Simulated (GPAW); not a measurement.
```yaml
crystal:
  lattice:
    - [2.13001, 1.22976, 10.48443]
    - [-2.13001, 1.22976, 10.48443]
    - [0.00000, -2.45952, 10.48443]
  atoms:
    - { symbol: Sb, position: [0.60420, 0.60420, 0.60420] }
    - { symbol: Sb, position: [0.39580, 0.39580, 0.39580] }
    - { symbol: Te, position: [0.78254, 0.78254, 0.78254] }
    - { symbol: Te, position: [0.21746, 0.21746, 0.21746] }
    - { symbol: Te, position: [0.00000, 0.00000, 0.00000] }
```

Method of the run: PBE, GPAW PAW datasets PBE (gpaw-data 1.0.1) (plane waves; GPAW 25.7.0).

The set-up and first iterations of a GPAW log for Sb₂Te₃ (R-3m, 5 atoms in the cell):

```
Input parameters:
  convergence: {bands: -6,
                density: 1e-05,
                energy: 1e-05}
  kpts: {gamma: True,
         size: (4, 4, 4)}
  maxiter: 150
  mode: {ecut: 600.0,
         name: pw}
  nbands: -8
  occupations: {name: methfessel-paxton,
                order: 0,
                width: 0.2}
  symmetry: {symmorphic: False,
             tolerance: 0.0005}
  xc: PBE

species:
  Sb:
    name: Antimony
    Z: 51.0
    valence: 15
    core: 36
    charge: 0.0
    file: Sb.PBE.gz

    # Using partial waves for Sb as LCAO basis

  Te:
    name: Tellurium
    Z: 52.0
    valence: 6
    core: 46
    charge: 0.0
    file: Te.PBE.gz

    # Using partial waves for Te as LCAO basis

Reference energy: -906935.166797  # eV

Spin-paired calculation

Convergence criteria:
 Maximum [total energy] change in last 3 cyles: 1e-05 eV / valence electron
 Maximum integral of absolute [dens]ity change: 1e-05 electrons / valence electron
   [... lines left out ...]

Density mixing:
  Method: separate
  Backend: pulay
  Linear mixing parameter: 0.05
  old densities: 5
  Damping of long wavelength oscillations: 50

Hamiltonian:
  XC and Coulomb potentials evaluated on a 126*126*126 grid
  External potential:
    NoExternalPotential

XC parameters: PBE with 2 nearest neighbor stencil

Number of atoms: 5
Number of atomic orbitals: 30
Number of bands in calculation: 32
Number of valence electrons: 48
Bands to converge: 26

Density initialized from atomic densities
  30 bands from LCAO basis set
  2 bands from random numbers

Atomic positions and initial magnetic moments

Positions:
   0 Sb    -0.000000    0.000000   19.004078    ( 0.0000,  0.0000,  0.0000)
   1 Sb    -0.000000   -0.000000   12.449212    ( 0.0000,  0.0000,  0.0000)
   2 Te     0.000000    0.000000   24.613552    ( 0.0000,  0.0000,  0.0000)
   3 Te     0.000000    0.000000    6.839738    ( 0.0000,  0.0000,  0.0000)
   4 Te     0.000000    0.000000    0.000000    ( 0.0000,  0.0000,  0.0000)

Unit cell:
           periodic     x           y           z      points  spacing
  1. axis:    yes    2.130010    1.229762   10.484430    63     0.0582
  2. axis:    yes   -2.130010    1.229762   10.484430    63     0.0582
  3. axis:    yes    0.000000   -2.459524   10.484430    63     0.0582

  Lengths:  10.769054  10.769054  10.769054
  Angles:   22.815496  22.815496  22.815494

Effective grid spacing dv^(1/3) = 0.0870
     iter     time        total  log10-change:
                         energy   eigst   dens
iter:   1 --:--:--   -18.991633   +0.64
iter:   2 --:--:--   -19.120584   -0.18  -1.40
iter:   3 --:--:--   -19.085790   -1.18  -1.45
iter:   4 --:--:--   -19.113141   -1.73  -1.57
iter:   5 --:--:--   -19.108673   -2.66  -1.79
```

Question: How does the run end?

Answer: The run converged in 25 iterations. Its thresholds were met; that alone does not show that basis and mesh suffice. It ends on: free energy E − TS (from the program's reference atoms) -19.0783 eV; top of the valence band (on the code's own zero) 5.89 eV; gap on the k-point mesh 0.28 eV; pressure 1.86 GPa; largest force (vector length) 0.215 eV/Å. The log goes on:

```
   [... 2 lines left out ...]
iter:   8 --:--:--   -19.077541   -3.88  -2.27
iter:   9 --:--:--   -19.077372   -4.79  -2.61
iter:  10 --:--:--   -19.076673   -5.06  -2.66
iter:  11 --:--:--   -19.076338   -4.63  -2.86
iter:  12 --:--:--   -19.076344c  -5.64  -3.30
iter:  13 --:--:--   -19.076330c  -6.18  -3.33
iter:  14 --:--:--   -19.076334c  -6.74  -3.42
iter:  15 --:--:--   -19.076326c  -6.56  -3.50
iter:  16 --:--:--   -19.076324c  -7.12  -3.97
iter:  17 --:--:--   -19.076325c  -6.40  -4.03
iter:  18 --:--:--   -19.076324c  -8.23c -4.24
iter:  19 --:--:--   -19.076324c  -8.37c -4.29
iter:  20 --:--:--   -19.076323c  -8.12c -4.38
iter:  21 --:--:--   -19.076323c  -8.02c -4.45
iter:  22 --:--:--   -19.076323c  -8.83c -4.62
iter:  23 --:--:--   -19.076323c  -9.49c -4.75
iter:  24 --:--:--   -19.076323c  -9.11c -4.84
iter:  25 --:--:--   -19.076323c  -9.69c -5.04c
Converged after 25 iterations.

Dipole moment: (-0.000000, -0.000000, -0.000000) |e|*Ang

Energy contributions relative to reference atoms: (reference = -906935.166797)

Kinetic:        +25.525486
Potential:      -26.826918
External:        +0.000000
XC:             -18.577604
Entropy (-ST):   -0.003978
Local:           +0.804703
SIC:             +0.000000
--------------------------
Free energy:    -19.078312
Extrapolated:   -19.076323

Showing only first 2 kpts
 Kpt  Band  Eigenvalues  Occupancy
  0    22      4.81186    2.00000
  0    23      5.89012    1.75550
  0    24      6.17341    0.40130
  0    25      6.51252    0.00121

  1    22      4.47902    2.00000
  1    23      5.35621    2.00000
  1    24      7.14851    0.00000
  1    25      7.85646    0.00000

Fermi level: 6.05471

Gap: 0.283 eV
Transition (v -> c):
  (s=0, k=0, n=23, [0.00, 0.00, 0.00]) -> (s=0, k=0, n=24, [0.00, 0.00, 0.00])
No difference between direct/indirect transitions
Energy (eV): -19.076323

Forces in eV/Ang:
  0 Sb    0.00000    0.00000    0.05880
  1 Sb    0.00000    0.00000   -0.05880
  2 Te    0.00000    0.00000    0.21527
  3 Te    0.00000   -0.00000   -0.21527
  4 Te    0.00000    0.00000    0.00000

Stress tensor:
    -0.012339     0.000000     0.000000
     0.000000    -0.012339    -0.000000
     0.000000    -0.000000    -0.010186
Stress (GPa, Voigt): [-1.9769 -1.9769 -1.632  -0.      0.      0.    ]
```

For comparison: a first run was changed to give this one (lattice scaled by 0.98), and from it to this one the free energy goes up by 4.6 meV/atom, the pressure goes from -1.02 to 1.86 GPa, the largest force goes from 0.200 to 0.215 eV/Å and the gap on the mesh goes from 0.298 to 0.283 eV.

The starting cell comes from a database of computed structures (which also holds hypothetical and non-ambient phases and stackings), without a prior relaxation at this level. Its lattice was rescaled by a random factor within 2.5 % of one. For this run, on top of that: lattice scaled by 0.98. Spin-orbit coupling is off.

The run was DFT PBE, plane waves, GPAW PAW datasets PBE (gpaw-data 1.0.1). Main settings of its input:

| setting | value |
|---|---|
| mode | pw |
| ecut | 600 eV |
| xc | PBE |
| kpts | 4 4 4 |
| mesh shift (steps) | 0 0 0 |
| occupations.name | methfessel-paxton |
| occupations.width | 0.2 eV |
| occupations.order | 0 |
| nbands | -8 |
| convergence.density | 1e-05 e/electron |
| convergence.energy | 1e-05 eV/electron |
| convergence.bands | -6 |
